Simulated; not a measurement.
# FeS2, pressure series

The parent structure is FeS2 (space group Pnnm, No. 58; non-magnetic).

FeS2 has the orthorhombic space group Pnnm (No. 58), Pearson symbol oP6. Conventional cell: a = 4.439 Å, b = 5.409 Å, c = 3.390 Å, α = 90.00°, β = 90.00°, γ = 90.00°. Fe on 2a is surrounded by 6 S at 2.226–2.242 Å (octahedral). S on 4g sees 3 Fe at 2.226–2.242 Å and 1 S at 2.275 Å (tetrahedral). (Neighbours: up to the widest gap in distance over summed covalent radii, below 1.35, at either atom; cation-cation and far metal-metal contacts left out.)

Cell and atoms are relaxed at each pressure.

Calculations: PBE, no SOC.

```tsv
P (GPa)	V (Å³/atom)
-2.00	13.753
-1.00	13.657
3.00	13.308
7.00	13.004
15.00	12.492
30.00	11.758
49.99	11.042
75.00	10.380
100.00	9.870
```

Task: Fit a third-order Birch–Murnaghan equation of state.

Result: Least squares on P(V) = (3B₀/2)[(V₀/V)^(7/3) − (V₀/V)^(5/3)]·[1 + (3/4)(B₀′ − 4)((V₀/V)^(2/3) − 1)] gives V₀ = 13.56 Å³/atom, B₀ = 152 GPa and B₀′ = 4.5.

Between the base and pressure 15 GPa the gap moves from 0.88 eV to 1.06 eV, a mean slope of 12 meV/GPa.

Load acts through the strain it causes; cell and atoms are relaxed under it. Stability against distortions was not tested. Competing high-pressure phases were not computed. Seeded moments were not kept for the base. All final runs are without spin polarisation.
